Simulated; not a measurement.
The reference is PbTiO₃ (space group P4mm, No. 99; a = 3.860 Å, c = 4.260 Å).

Levels (PAW): PBEsol (420 eV, no spin-orbit coupling); HSE06 (420 eV, no spin-orbit coupling).

Its gap is 1.70 eV with PBEsol and 2.93 eV with HSE06.

It is then changed as follows: a hydrostatic pressure of 9 GPa.

With PBEsol the gap becomes 1.53 eV.

Question: If the HSE06 correction stayed the same, what would the HSE06 gap be, and what does the HSE06 run give?

Answer: A rigid correction of +1.23 eV gives 2.76 eV. The HSE06 run gives 2.69 eV, so the correction itself changes by -0.07 eV.

Single points use the geometry relaxed with PBEsol. The hybrid gap comes from the SCF mesh plus the semilocal run's edge points and a few special points and is an upper bound. Spin-orbit coupling, missing from the scalar runs, can matter with Pb. Load acts through the strain it causes; cell and atoms are relaxed under it. No phonon test of stability was made. Competing high-pressure phases were not computed. The final runs are not spin-polarised.
